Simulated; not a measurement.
O on the 1x1 (0001) surface of hexagonal WC (cut with top plane W), one in a 2x1 cell, energies for each (14.8 Å²). Energies are against ½ O2(g), without zero-point or thermal terms; each row is named by its start.

These are PBE (plane waves to 420 eV, PAW) values and carry that method's errors.

Set-up: 15 atoms, 8.4 Å thick at the start under the adsorbate (thin: gaps and levels are the slab's own); mesh 6x12x1; 0.1 eV smearing; dipole correction on; 6 atoms held, the rest relaxed; each run with such symmetry as its start has; spin where the adsorbate may keep a moment, no spin-orbit, no U, no dispersion correction.

A negative adsorption energy means that the adsorbate is more stable on the surface than in its reference. Starts that drift may end in the same place. Heights count from the host atoms within 0.3 Å of the top one.

```csv
starting site,E_ads (eV),height (Å),nearest host atom (Å),bonded to,Δ work function (eV),lateral drift (Å),moment (μB)
top W,-3.65,1.18,W 2.05,3 W,0.30,1.6,0.0
over C at depth 1.4 Å,-4.55,1.21,W 2.05,3 W,0.51,0.0,–
hollow W-W-W,-3.65,1.18,W 2.05,3 W,0.30,0.1,–
bridge W-W (span 2.9 Å),-4.55,1.21,W 2.04,3 W,0.51,0.9,–
```
